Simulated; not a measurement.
For Si (Ia-3, No. 206, 8 atoms in the cell; start COD 9011056; another form than the element's usual one), PBEsol (plane waves, PAW) gives:

equilibrium lattice constant a: 6.602 Å
bulk modulus: 90.4 GPa
cohesive energy: 4.82 eV/atom

What does r²SCAN (plane waves, PAW) give for the same quantities?


- lattice constant a: 6.648 Å (grows by 0.7 %)
- bulk modulus: 91.8 GPa (rises by 1.5 %)
- cohesive energy: 4.48 eV/atom (shrinks by 0.34 eV/atom)

Changes are worked out from the printed values.

Unless a cell is named, each level is at its own relaxed cell (PBEsol 17.98, r²SCAN 18.36 Å³/atom).

Caveats: the bulk modulus is −V dP/dV from two relaxed cells at ±2 % in volume (PBEsol, r²SCAN); the relaxation could not lower the start's symmetry, so the cell can be a saddle point above a distorted one (PBEsol, r²SCAN). The program's density-functional and Hartree–Fock values are scalar-relativistic unless marked +SOC, with PAW data made under PBE.

The program is an electronic-structure code.
